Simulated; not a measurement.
```
CELL_PARAMETERS angstrom
      2.80865     0.00000     0.00000
     -1.40432     2.43236     0.00000
      0.00000     0.00000    18.42049
ATOMIC_POSITIONS crystal
  Pt 0.00000 0.00000 0.00111
  Pt 0.33333 0.66667 0.12670
  Pt 0.66667 0.33333 0.25081
  Pt 0.00000 0.00000 0.37522
  Pt 0.33333 0.66667 0.49978
  Pt 0.66667 0.33333 0.62419
  Pt 0.00000 0.00000 0.74830
  Pt 0.33333 0.66667 0.87389
```

Level of theory: PBE (plane waves to 420 eV, PAW). Spin–orbit coupling is left out. Its k-point mesh 27×27×6, Fermi–Dirac width 0.1 eV.

### Question
This stack holds a planar fault. Which, and at what energy?

### Answer
1 × intrinsic fault in 3C of Pt, layers hcccccch; about 295 mJ/m² each.
